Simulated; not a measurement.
Subject: the energy of one form of MnS over another. The value is E(A) − E(B), in meV per atom.

A: MnS (rock salt, Fm-3m), 2 atoms in the cell; metallic (partly filled levels) with PBE; spin state with PBE: net moment 4.5 μB a cell, k-point mesh 12×12×12 on the run's own vectors.
```xyz
2
Lattice="0.0000 2.5460 2.5460 2.5460 0.0000 2.5460 2.5460 2.5460 0.0000" Properties=species:S:1:pos:R:3 pbc="T T T"
Mn     0.0000     0.0000     0.0000
S      2.5460     2.5460     2.5460
```

B: MnS (distorted rock salt, R-3m), 4 atoms in the cell; spin state with PBE: moments up on 1 and down on 1 atoms, net moment 0.0 μB a cell, k-point mesh 10×10×10 on the run's own vectors.
```yaml
crystal:
  lattice:
    - [-1.82043, 3.15308, 0.00000]
    - [-3.64087, 0.00000, 0.00000]
    - [-1.82043, 1.05103, 5.88508]
  atoms:
    - { symbol: Mn, position: [0.00000, 0.00000, 0.00000] }
    - { symbol: S, position: [0.25000, 0.25000, 0.25000] }
    - { symbol: Mn, position: [0.50000, 0.50000, 0.50000] }
    - { symbol: S, position: [0.75000, 0.75000, 0.75000] }
```
Directions of the spins with PBE, in the order of the atoms (0 for none): + 0 - 0.

All numbers come from an electronic-structure code, plane waves with PAW, the program's default PAW set, cutoff 420 eV. The structures are at rest with PBE; other levels are single points on them. HSE06 runs on coarser k-point meshes, mended by the PBE difference between the two meshes. Neutral cells; Fermi-Dirac smearing of at most 0.05 eV in the solids, energies taken to zero width. The lattices are those relaxed with PBE, so at other levels the solids can be strained, which adds to the spread. A dispersion term (D3(BJ), or D4 for r2SCAN) was computed beside these levels and is taken off wherever the name lacks it. Nuclei at rest; no vibrational terms. No Hubbard U is applied. Spin states are those reached from the starting moments, not proven ground states. The state moves with the level: A is free of partly filled levels with HSE06 but metallic or partly filled with PBE; A has a net moment of 5.0 μB with HSE06 and 4.5 μB with PBE. Where moments are parallel, another order may lie lower. Both cells are rock salt but for a slight distortion in B; A is ferromagnetic and B antiferromagnetic, so the difference is mainly one of magnetic order, not of two polymorphs.

Problem. What value does PBE give?

Solution. 67 meV/atom for A less B, so MnS (distorted rock salt, R-3m) (B) lies lower, chiefly through its antiferromagnetic order.

Problem. List the value at the remaining levels and say how far they part.

Solution. 
```csv
Functional,value (meV/atom),less PBE
HSE06,72,5
```

The levels span 5 meV/atom, from PBE (67) to HSE06 (72). So small a gap can't be laid to the functional alone: the lattices are PBE's, and the mesh correction for A comes from a metallic PBE state that HSE06 doesn't share.
